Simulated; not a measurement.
A periodic model of amorphous Ge₁₂Sb₁₂Te₃₀S₃: The frame is taken from the quench, at a set temperature of 300 K (mean kinetic temperature of the stretch 297 K), run with the CHGNet potential and a short-range wall. The volume is set by the preparation, not predicted. It is a model cell: composition and starting density were chosen by hand, and all elements were melted together. Levels lie close to the Fermi energy in this frame, and no moments were tried. The stretch lasted under a few ps.

```xyz
57
Lattice="12.2341 0.0000 0.0000 0.0000 12.2341 0.0000 0.0000 0.0000 12.2341" Properties=species:S:1:pos:R:3 pbc="T T T"
Ge     9.6029     4.7506     2.5261
Ge     4.8221     3.0150     8.1570
Ge     1.5626     3.5034     9.1974
Ge     6.2642     1.0977     0.2801
Ge     7.2654    10.2896     5.9925
Ge     1.2348     0.0794     8.7535
Ge     0.6657     0.5671     0.6207
Ge     0.3933     9.1955    11.4461
Ge     9.4420     9.9649     9.4524
Ge     5.8472     6.3475     8.8216
Ge     1.2827     5.6060     5.0957
Ge     4.4213     1.0225     2.5616
Sb     1.7684     2.9832     5.7170
Sb     7.2280     3.4211    10.3507
Sb     5.3324     5.2260     2.9613
Sb     5.9504    12.0453     7.8977
Sb     7.3683     4.9304     6.0317
Sb     5.3746     8.5919     0.5035
Sb     3.2811     6.0141    12.1948
Sb    10.1786     3.0317     5.4181
Sb     9.8614    11.5140     0.7730
Sb    11.2333     5.8491    11.5742
Sb    11.3406    11.7045     4.6203
Sb    11.4666     8.6244     7.8727
Te     7.5927     7.8701     7.5220
Te     2.3797     3.6810     2.9329
Te    10.6645     1.5223     2.3671
Te     2.4167    10.6944     0.1173
Te     7.7506     6.7808     3.2923
Te    11.5285     8.6340     5.1623
Te     6.0649     5.5478    11.8541
Te     3.5697     7.9079     9.9770
Te     5.9510    11.1005     1.8481
Te     1.0380     6.0982     8.1461
Te     1.6139    11.9064     3.1571
Te    10.1271     8.6488     0.1720
Te     4.4897     5.1742     6.6375
Te     0.8903     3.5986    11.7277
Te     3.4669     0.9485     9.8533
Te    10.2436     5.4680     6.7275
Te     1.7321     9.9560     7.5755
Te    11.7502     2.1701     7.8065
Te     4.2256     1.2710     5.8894
Te     6.9517     9.5426    10.4360
Te     9.1739     5.3343     9.6869
Te     5.2740     7.8725     4.2039
Te     9.7786    11.3536     7.2298
Te     8.5745    10.6907     3.5086
Te     2.2895     8.1041     1.5677
Te     6.8101     2.4767     2.8438
Te     4.5176     9.8682     6.8140
Te     7.8363     2.1882     6.8435
Te     8.8513     1.2444    10.8781
Te    12.0792     5.8650     2.6621
S      4.2848     2.1484     0.5837
S     12.0562    11.2905    10.7688
S      9.3953     4.3730     0.2926
```

The numbers are results of PBE-D3(BJ), scalar-relativistic without spin-orbit coupling, PAW (unnamed code default set, large-core Te) (plane waves to 420 eV), not measurements. Sampling: one k-point at (1/4, 1/4, 1/4); Fermi-Dirac width 0.05 eV; no spin polarisation. One k-point is coarse where levels lie close to the Fermi energy, as here: forces can move by some tenths of an eV/Å on a denser mesh.

Q: What static pressure (without the ions' kinetic part) does the frame have on this sampling and cutoff?

A: 0.34 GPa

Q: Predict the force on each atom.

A: 
```csv
atom,Fx,Fy,Fz
Ge1,0.19,-0.44,0.39
Ge2,0.11,-0.55,-0.15
Ge3,0.28,0.25,-0.49
Ge4,1.09,0.14,0.13
Ge5,0.45,-0.04,0.12
Ge6,-0.39,-0.46,0.29
Ge7,-0.10,0.37,0.33
Ge8,0.18,-0.97,-0.82
Ge9,0.31,-0.16,0.87
Ge10,-0.84,0.00,0.43
Ge11,0.05,0.61,0.12
Ge12,-0.52,0.51,1.38
Sb13,-0.05,-0.47,-0.26
Sb14,-0.53,-0.27,-1.00
Sb15,-0.03,-0.83,-0.64
Sb16,-0.16,-0.12,0.13
Sb17,0.26,0.39,-0.60
Sb18,0.02,-0.14,-0.33
Sb19,-0.62,-0.45,-0.51
Sb20,0.27,-0.41,-0.68
Sb21,-0.38,0.26,0.23
Sb22,0.03,-0.17,0.37
Sb23,-0.20,-0.23,-0.53
Sb24,-0.20,-0.49,0.64
Te25,0.47,0.39,-0.49
Te26,0.21,0.00,0.06
Te27,-0.01,0.58,0.50
Te28,1.32,-0.11,0.22
Te29,0.52,0.18,0.01
Te30,-0.13,-0.14,-1.07
Te31,0.43,0.45,1.16
Te32,0.08,-0.21,-0.06
Te33,0.18,-0.49,0.09
Te34,0.01,0.33,0.26
Te35,0.17,-0.10,-0.01
Te36,-0.11,-0.43,0.44
Te37,-0.53,0.41,-0.23
Te38,0.07,-0.32,0.29
Te39,0.08,-0.48,0.43
Te40,0.49,0.57,0.07
Te41,0.06,0.44,-0.17
Te42,0.09,-0.37,0.30
Te43,0.11,0.17,0.53
Te44,-0.54,0.36,0.08
Te45,-0.01,0.28,-0.96
Te46,-0.38,0.60,0.06
Te47,-0.53,0.40,-0.05
Te48,0.46,0.13,-0.22
Te49,0.16,0.21,0.97
Te50,0.31,-0.13,-0.17
Te51,-0.16,-0.32,0.11
Te52,-0.26,-0.10,0.23
Te53,0.45,-0.90,-0.12
Te54,-0.34,0.15,-0.13
S55,-1.08,0.49,-0.69
S56,-1.19,1.26,-1.30
S57,0.38,0.38,0.42
```
(forces in eV/Å)
